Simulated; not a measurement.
## One base run on a (001) slab of InAgTe2 (cut from a parent of space group no. 122; 16 atoms in the cell) and variants with one or two settings moved

```yaml
crystal:
  lattice:
    - [6.43536, 0.00000, 0.00000]
    - [0.00000, 6.43536, 0.00000]
    - [0.00000, 0.00000, 25.25990]
  atoms:
    - { symbol: In, position: [0.50000, 0.50000, 0.72288] }
    - { symbol: In, position: [0.50000, 0.00000, 0.34080] }
    - { symbol: In, position: [0.00000, 0.00000, 0.46816] }
    - { symbol: In, position: [0.00000, 0.50000, 0.59552] }
    - { symbol: Ag, position: [0.00000, 0.00000, 0.72288] }
    - { symbol: Ag, position: [0.00000, 0.50000, 0.34080] }
    - { symbol: Ag, position: [0.50000, 0.50000, 0.46816] }
    - { symbol: Ag, position: [0.50000, 0.00000, 0.59552] }
    - { symbol: Te, position: [0.24635, 0.25000, 0.27712] }
    - { symbol: Te, position: [0.75000, 0.25365, 0.40448] }
    - { symbol: Te, position: [0.75365, 0.75000, 0.27712] }
    - { symbol: Te, position: [0.25000, 0.74635, 0.40448] }
    - { symbol: Te, position: [0.74635, 0.75000, 0.53184] }
    - { symbol: Te, position: [0.25000, 0.75365, 0.65920] }
    - { symbol: Te, position: [0.25365, 0.25000, 0.53184] }
    - { symbol: Te, position: [0.75000, 0.24635, 0.65920] }
```

Base run A: PBE, PAW files, self-consistent single point.

Its settings: basis.ecutwfc = 420 eV; kpoints.mp_grid.grid = 3 3 1; hamiltonian.xc = pbe; hamiltonian.pseudopotentials = {kind: paw} (the program's default PAW files); scf.occupations.method = gaussian; scf.occupations.width = 0.05 eV.

The starting cell comes from a database of computed structures (which also holds hypothetical and non-ambient phases and stackings), without a prior relaxation at this level. The slab is cut from that crystal, and its faces are unrelaxed. Its lattice was rescaled in the plane by a random factor within 2.5 % of one. Spin-orbit coupling is off. Spin polarisation is off, though cut faces can carry moments; the slab shows no gap. In the base run, forces exceed 1 eV/Å.

ΔF is the free energy per atom less that of run A. 

Run A gave: largest force (eV/Å) 1.528; k-points 5.

Runs:
- B: kpoints.mp_grid.shift: default → 0.5 0.5 0
- C: vacuum of 12 angstrom (first run: 14 Å); efield.axis: default → 3; efield.dipole_correction: default → true
- D: scf.convergence.dr2_threshold: default (1e-07 eV) → 0.001 eV
- E: kpoints.mp_grid.grid: 3 3 1 → 5 5 1
- F: kpoints.mp_grid.grid: 3 3 1 → 1 1 1; scf.occupations.width: 0.05 eV → 0.3 eV
- G: scf.eigensolver.kind: default (the program chose band_cg) → davidson
- H: scf.mixing.preconditioner: default (the program chose LDOS) → kerker; scf.mixing.q_tf: default → 0.5
- I: scf.mixing.algorithm: default (the program chose MSR1) → broyden; scf.mixing.beta: default → 0.5

**Question.** What does run C change against A?

**Answer.** The free energy goes up by 1.7 meV/atom and the largest force moves little (1.528 to 1.524 eV/Å).

```json
[
 {"run": "A", "ΔF (meV/atom)": "0.00", "largest force (eV/Å)": "1.528", "k-points": "5"},
 {"run": "B", "ΔF (meV/atom)": "0.36", "largest force (eV/Å)": "1.504", "k-points": "5"},
 {"run": "C", "ΔF (meV/atom)": "1.75", "largest force (eV/Å)": "1.524", "k-points": "5"},
 {"run": "D", "ΔF (meV/atom)": "0.04", "largest force (eV/Å)": "1.526", "k-points": "5"},
 {"run": "E", "ΔF (meV/atom)": "-2.1", "largest force (eV/Å)": "1.488", "k-points": "13"},
 {"run": "F", "ΔF (meV/atom)": "99.9", "largest force (eV/Å)": "1.050", "k-points": "1"},
 {"run": "G", "ΔF (meV/atom)": "0.00", "largest force (eV/Å)": "1.528", "k-points": "5"},
 {"run": "H", "ΔF (meV/atom)": "0.00", "largest force (eV/Å)": "1.528", "k-points": "5"},
 {"run": "I", "ΔF (meV/atom)": "0.00", "largest force (eV/Å)": "1.528", "k-points": "5"}
]
```

Keys are those of the program.
